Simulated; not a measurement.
Response to strain in Ru

Consider Ru in the hcp (Mg type) structure (space group P6_3/mmc, No. 194; a = 2.704 Å, c = 4.263 Å; relaxed with 0.1 eV smearing). Axes: x lies along a and z along c of the hexagonal cell.

Strains are applied to the cell and any free atomic positions relax; under biaxial strain the out-of-plane vector relaxes too.

Level of theory: Kohn–Sham DFT with the r2SCAN functional, run with PAW and 500 eV plane waves, scalar-relativistic without spin-orbit coupling.

Candidates:
(a) biaxial strain −1.00 %, plane normal [001], relaxed out of plane
(b) biaxial strain −2.50 %, plane normal [001], relaxed out of plane
(c) biaxial strain −2.00 %, plane normal [001], relaxed out of plane
(d) biaxial strain −0.50 %, plane normal [001], relaxed out of plane
(e) biaxial strain −1.50 %, plane normal [001], relaxed out of plane

Q: Order them by out-of-plane strain, lowest first.

A: (d) biaxial strain −0.50 %, plane normal [001], relaxed out of plane (+0.27 %), (a) biaxial strain −1.00 %, plane normal [001], relaxed out of plane (+0.55 %), (e) biaxial strain −1.50 %, plane normal [001], relaxed out of plane (+0.82 %), (c) biaxial strain −2.00 %, plane normal [001], relaxed out of plane (+1.10 %), (b) biaxial strain −2.50 %, plane normal [001], relaxed out of plane (+1.38 %)

No phonon test of stability was made. The final runs are not spin-polarised.
